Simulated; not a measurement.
Input:

```yaml
crystal:
  lattice:
    - [-0.01580, 2.24643, 2.24643]
    - [2.24643, -0.01580, 2.24643]
    - [2.24643, 2.24643, -0.01580]
  atoms:
    - { symbol: B, position: [0.99966, 0.99966, 0.99966] }
    - { symbol: P, position: [0.25034, 0.25034, 0.25034] }
```

All values below come from PBE with spin-orbit coupling, rigid bands (plane waves, PAW). Condition of this run: uniaxial stress along [111] of 4 GPa (compression positive) (the target of the relaxation). How the cell was made: cell and atoms relaxed with PBEsol, then loaded as said.

Task: Predict the hole conductivity mass (n e² τ/σ) at 300 K and low doping, with σ the diagonal component along a cubic axis (x, y or z). Is the mass the same along [111]?

Result: 0.37 mₑ for x, y and z alike. It is not isotropic: the stress makes holes lighter along [111] and heavier across it.

Task: Predict the electron conductivity mass in the same way.

Result: 0.34 mₑ for x, y and z alike. Electrons are somewhat heavier along [111] and lighter across it.

Task: And the band gap?

Result: 1.14 eV at this level; semilocal functionals usually fall short of the measured gap.

Rigid bands, one relaxation time for all states, no polarons. Geometry: cell and atoms relaxed with PBEsol.
